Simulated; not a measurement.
## NiBi, response to strain

Take NiBi in the NiAs type structure (space group P6_3/mmc, No. 194; a = 4.109 Å, c = 5.164 Å; not spin-polarised; a cell from a computed database, its experimental status unchecked; relaxed with 0.1 eV smearing) as the base. Axes: x lies along a and z along c of the hexagonal cell.

Strains are applied to the cell and any free atomic positions relax; under stress the whole cell relaxes.

Method: DFT with PBEsol, PAW potentials and a 420 eV plane-wave cutoff, no spin-orbit coupling.

Candidates:
(a) uniaxial strain ε_yy = −5.29 %
(b) uniaxial strain ε_xx = +1.09 %
(c) uniaxial stress, 2 GPa compression along z

Notes on the quantities. energy relative to the base: free energy F.

Task: Order them by energy relative to the base, lowest first.

Result: (b) uniaxial strain ε_xx = +1.09 % (+1.1 meV/atom), (c) uniaxial stress, 2 GPa compression along z (+2.2 meV/atom), (a) uniaxial strain ε_yy = −5.29 % (+28 meV/atom)

Stability under load was not tested beyond the relaxation. Starting moments died away, wholly or in part, for the base; another magnetic solution may exist. All final runs are without spin polarisation.
